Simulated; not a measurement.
LiI, point defects

Take a 16-atom supercell of LiI in the rock salt structure (space group Fm-3m, No. 225; a = 6.019 Å) at its relaxed geometry as the base.

One neutral defect a cell, atoms relaxed at fixed cell.

Calculations: plane-wave PAW DFT at the PBE level (unnamed code 420 eV), no spin-orbit coupling.

```json
[
 {"variant": "perfect supercell", "pressure": "0.0 GPa", "largest displacement of a host atom from its site in the perfect cell": "–"},
 {"variant": "B on a Li site, symmetric start", "pressure": "-0.3 GPa", "largest displacement of a host atom from its site in the perfect cell": "0.04 Å"},
 {"variant": "Li on a I site (antisite)", "pressure": "[?]", "largest displacement of a host atom from its site in the perfect cell": "[?]"},
 {"variant": "Li interstitial (started 2.35 Å from the nearest host atom), symmetric start", "pressure": "1.2 GPa", "largest displacement of a host atom from its site in the perfect cell": "0.35 Å"}
]
```

Task: Some entries are withheld; estimate them.

Result: 
- Li on a I site (antisite), pressure: 0.2 GPa
- Li on a I site (antisite), largest displacement of a host atom from its site in the perfect cell: 1.08 Å

The magnetic state is the one reached from the starting moments; the real material's order can differ, and small cells can't hold many antiferromagnetic ones. The cell is small, so the values are those of an ordered compound at a high defect concentration; dilute-limit values will differ. A case with no gap was solved on a k-mesh chosen for an insulator, which is coarse for it. Defects with a symmetric start kept the site's symmetry and may sit on a saddle; the others started slightly shaken. Starting moments died away, wholly or in part, for B on a Li site, Li on a I site (antisite) and Li interstitial (started 2.35 Å from the nearest host atom); another magnetic solution may exist.
